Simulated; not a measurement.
# H on the unreconstructed (110) surface of CoAl (top plane Al + Co), one in a 2x2 cell, started at the site 'top Al'

Level of theory: r2SCAN, at the PBE geometry (plane waves to 500 eV, PAW).

Slab: 33 atoms, 6.3 Å thick at the start under the adsorbate (thin: gaps and levels are the slab's own); k 5x4x1, smearing 0.1 eV, dipole-corrected; single point; on the structure that PBE left, in which symmetry held H exactly on top of Al (it need not be a minimum, and other sites may bind H more strongly); no spin, no spin-orbit, no U, no dispersion correction.

```
Property                                                                                          Result
--------------------------------------------------------------  ----------------------------------------
adsorption energy against ½ H2(g) at the same level                                              0.82 eV
work function of the top face                                                                    5.02 eV
change of the work function                                                                      0.12 eV
shift of the top vacuum level against the same slab when clean                                   0.11 eV
height of the binding atom over the top host atoms                                               1.771 Å
nearest host atoms of the binding atom                          Al at 1.65 Å, Co at 3.11 Å, Co at 3.11 Å
host atoms bonded to the adsorbate at the end                                                         Al
cost                                                                      around 14 core-minutes (rough)
```

More negative is more strongly bound.
